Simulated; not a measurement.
Base system: BaTiO₃ (space group R3m, No. 160; a = 5.635 Å, c = 6.926 Å (hexagonal axes)).

One thing is altered: cell and atoms relaxed at a pressure of 3 GPa.

Levels (PAW, earlier PAW set): PBEsol (420 eV, no spin-orbit coupling); PBEsol+SOC (420 eV, with spin-orbit coupling).

The geometry is relaxed with PBEsol.

```
Item                Value
---------------  --------
PBEsol band gap   2.17 eV
PBEsol pressure  3.00 GPa
```

Question: What does PBEsol+SOC give at this geometry for the band gap, electron mass and pressure?

Answer: The band gap falls by 0.01 eV, from 2.17 eV to 2.16 eV; the electron mass is 0.67 mₑ along c, 0.87 mₑ across (at Γ); the pressure remains 3.00 GPa.

Single points use the geometry relaxed with PBEsol. Differences between runs with and without spin-orbit coupling are approximate. Load acts through the strain it causes; cell and atoms are relaxed under it. Effective masses come from finite differences of ±0.01 Å⁻¹. No phonon test of stability was made. The runs without spin-orbit coupling are not spin-polarised. This is not the structure that BaTiO3 has at room temperature and ambient pressure.
